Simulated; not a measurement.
Consider interstitial O in epsilon TaN, neutral cell. Computed with PBE, PAW (plane waves to 420 eV).

72-site cell at the relaxed PBE lattice, a 2×2×2 k-point mesh shifted by half a step along c, smearing 0.10 eV, spin-restricted, no finite-size correction. Energies are static. Spin-orbit coupling is left out. Sites that were not tried may lie lower.

Barriers: single points on a 3×3×3 k-point mesh shifted by half a step along c at the bands' geometries (they differ from the bands' own by up to 0.17 eV, and are uncertain by about as much).

Relaxed starting cell (atoms counted from 1):

```yaml
crystal:
  lattice:
    - [10.45455, 0.00000, 0.00000]
    - [-5.22727, 9.05390, 0.00000]
    - [0.00000, 0.00000, 8.76422]
  atoms:
    - { symbol: Ta, position: [0.00016, 0.99758, 0.99959] }
    - { symbol: Ta, position: [0.00016, 0.99758, 0.33529] }
    - { symbol: Ta, position: [0.00015, 0.00009, 0.66747] }
    - { symbol: Ta, position: [0.00016, 0.50449, 0.99405] }
    - { symbol: Ta, position: [0.00018, 0.50448, 0.34085] }
    - { symbol: Ta, position: [0.00015, 0.50141, 0.66747] }
    - { symbol: Ta, position: [0.49981, 0.99995, 0.00050] }
    - { symbol: Ta, position: [0.49981, 0.99997, 0.33434] }
    - { symbol: Ta, position: [0.50031, 0.00050, 0.66744] }
    - { symbol: Ta, position: [0.50050, 0.50032, 0.00049] }
    - { symbol: Ta, position: [0.50050, 0.50032, 0.33434] }
    - { symbol: Ta, position: [0.49997, 0.50034, 0.66744] }
    - { symbol: Ta, position: [0.33408, 0.16654, 0.16743] }
    - { symbol: Ta, position: [0.33325, 0.16673, 0.50101] }
    - { symbol: Ta, position: [0.33326, 0.16674, 0.83386] }
    - { symbol: Ta, position: [0.33419, 0.66665, 0.16743] }
    - { symbol: Ta, position: [0.33510, 0.66797, 0.50146] }
    - { symbol: Ta, position: [0.33512, 0.66799, 0.83342] }
    - { symbol: Ta, position: [0.82898, 0.16065, 0.16746] }
    - { symbol: Ta, position: [0.83372, 0.16679, 0.50105] }
    - { symbol: Ta, position: [0.83372, 0.16681, 0.83386] }
    - { symbol: Ta, position: [0.83324, 0.66643, 0.16745] }
    - { symbol: Ta, position: [0.83313, 0.66695, 0.50103] }
    - { symbol: Ta, position: [0.83315, 0.66697, 0.83387] }
    - { symbol: Ta, position: [0.17137, 0.33178, 0.16744] }
    - { symbol: Ta, position: [0.16661, 0.33320, 0.50106] }
    - { symbol: Ta, position: [0.16662, 0.33320, 0.83387] }
    - { symbol: Ta, position: [0.16707, 0.83332, 0.16744] }
    - { symbol: Ta, position: [0.16715, 0.83395, 0.50104] }
    - { symbol: Ta, position: [0.16715, 0.83396, 0.83386] }
    - { symbol: Ta, position: [0.66609, 0.33264, 0.16743] }
    - { symbol: Ta, position: [0.66518, 0.33303, 0.50147] }
    - { symbol: Ta, position: [0.66519, 0.33304, 0.83342] }
    - { symbol: Ta, position: [0.66626, 0.83269, 0.16742] }
    - { symbol: Ta, position: [0.66704, 0.83366, 0.50102] }
    - { symbol: Ta, position: [0.66705, 0.83366, 0.83385] }
    - { symbol: N, position: [0.19718, 0.99995, 0.00060] }
    - { symbol: N, position: [0.19721, 0.99996, 0.33428] }
    - { symbol: N, position: [0.19641, 0.00027, 0.66745] }
    - { symbol: N, position: [0.20159, 0.50483, 0.99535] }
    - { symbol: N, position: [0.20161, 0.50481, 0.33952] }
    - { symbol: N, position: [0.19681, 0.50054, 0.66746] }
    - { symbol: N, position: [0.69595, 0.99929, 0.00029] }
    - { symbol: N, position: [0.69594, 0.99925, 0.33458] }
    - { symbol: N, position: [0.69646, 0.00029, 0.66745] }
    - { symbol: N, position: [0.69632, 0.50027, 0.00062] }
    - { symbol: N, position: [0.69632, 0.50028, 0.33426] }
    - { symbol: N, position: [0.69604, 0.50037, 0.66746] }
    - { symbol: N, position: [0.30438, 0.30343, 0.00030] }
    - { symbol: N, position: [0.30436, 0.30342, 0.33457] }
    - { symbol: N, position: [0.30385, 0.30394, 0.66745] }
    - { symbol: N, position: [0.30397, 0.80408, 0.00061] }
    - { symbol: N, position: [0.30395, 0.80406, 0.33426] }
    - { symbol: N, position: [0.30421, 0.80440, 0.66745] }
    - { symbol: N, position: [0.79872, 0.30343, 0.99540] }
    - { symbol: N, position: [0.79872, 0.30340, 0.33949] }
    - { symbol: N, position: [0.80348, 0.30390, 0.66746] }
    - { symbol: N, position: [0.80312, 0.80295, 0.00059] }
    - { symbol: N, position: [0.80310, 0.80292, 0.33428] }
    - { symbol: N, position: [0.80389, 0.80402, 0.66744] }
    - { symbol: N, position: [0.00017, 0.19117, 0.99931] }
    - { symbol: N, position: [0.00016, 0.19120, 0.33562] }
    - { symbol: N, position: [0.00015, 0.19653, 0.66747] }
    - { symbol: N, position: [0.00014, 0.69915, 0.99937] }
    - { symbol: N, position: [0.00014, 0.69912, 0.33555] }
    - { symbol: N, position: [0.00014, 0.69797, 0.66747] }
    - { symbol: N, position: [0.49937, 0.19588, 0.00076] }
    - { symbol: N, position: [0.49937, 0.19589, 0.33408] }
    - { symbol: N, position: [0.49926, 0.19591, 0.66743] }
    - { symbol: N, position: [0.50096, 0.69671, 0.00081] }
    - { symbol: N, position: [0.50095, 0.69670, 0.33403] }
    - { symbol: N, position: [0.50106, 0.69683, 0.66743] }
    - { symbol: O, position: [0.00020, 0.37541, 0.16745] }
```

End state 1 differs by these moves (Å; atoms that move under 0.08 Å are left out):

```csv
atom,element,Δx,Δy,Δz
40,N,0.00,-0.08,0.00
41,N,0.00,-0.08,0.00
73,O,0.00,2.26,0.00
```

**Question.** Predict the forward and backward barriers to end state 1 from PBE, PAW.

**Answer.** forward 3.66 eV, backward 3.66 eV; at the saddle point atom 73 has neighbours 2 N at 2.14; 2 Ta at 1.91, 2 Ta at 2.37 Å. The saddle point's order was not checked, and it lies on a symmetry element of the cell, where a band can be held.
